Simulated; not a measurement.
# CdSe under a change: uniaxial strain ε_zz = +1.00 %

Consider CdSe in the zinc blende structure (space group F-43m, No. 216; a = 6.196 Å). Axes: x, y, z lie along the cube axes.

Perturbation: uniaxial strain ε_zz = +1.00 %, all other strain components held at zero, atoms relaxed at fixed cell.

Computed with Kohn–Sham DFT with the PBE functional, run with PAW and 420 eV plane waves, spin-orbit coupling left out. Γ-centred 9×9×9 mesh, Fermi–Dirac width 0.05 eV.

- Space group: I-4m2 (No. 119) (base F-43m (No. 216))
- Energy relative to the base (free energy F): +0.5 meV/atom
- Pressure (mean of the normal stresses, compression positive): -0.45 GPa (base -0.01 GPa)
- Band gap: 0.46 eV (base 0.49 eV)
- Gap character: direct at Γ (base direct at Γ)
- Valence-band top at Γ (three highest levels, from the VBM): 0.00, 0.00, -0.03 eV (base 0.00, 0.00, 0.00 eV)
- Stress (xx, yy, zz, yz, xz, xy; compression positive): (-0.39, -0.39, -0.57, 0.00, 0.00, 0.00) GPa

Final structure:

```yaml
crystal:
  lattice:
    - [0.00000, 3.09821, 3.12919]
    - [3.09821, 0.00000, 3.12919]
    - [3.09821, 3.09821, 0.00000]
  atoms:
    - { symbol: Cd, position: [0.00000, 0.00000, 0.00000] }
    - { symbol: Se, position: [0.25000, 0.25000, 0.25000] }
```

Stability against distortions was not tested. Labels are those of the standard path for the cell's own space group.
